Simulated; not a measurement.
A computed series for Ru: response to strain

Base system: Ru in the hcp (Mg type) structure (space group P6_3/mmc, No. 194; a = 2.7043 Å, c = 4.2629 Å; relaxed with 0.1 eV smearing). Axes: x lies along a and z along c of the hexagonal cell.

Strains are applied to the cell and any free atomic positions relax.

All numbers come from an electronic-structure code, r2SCAN, PAW, cutoff 500 eV, no spin-orbit coupling.

Candidates:
(a) uniaxial strain ε_zz = +1.50 %
(b) uniaxial strain ε_zz = +2.00 %
(c) uniaxial strain ε_zz = +0.50 %
(d) uniaxial strain ε_zz = +3.00 %

Notes on the quantities. energy relative to the base: free energy F.

Task: Order them by energy relative to the base, lowest first.

Result: (c) uniaxial strain ε_zz = +0.50 % (+0.7 meV/atom), (a) uniaxial strain ε_zz = +1.50 % (+6.2 meV/atom), (b) uniaxial strain ε_zz = +2.00 % (+11 meV/atom), (d) uniaxial strain ε_zz = +3.00 % (+24 meV/atom)

Stability against distortions was not tested. The final runs are not spin-polarised.
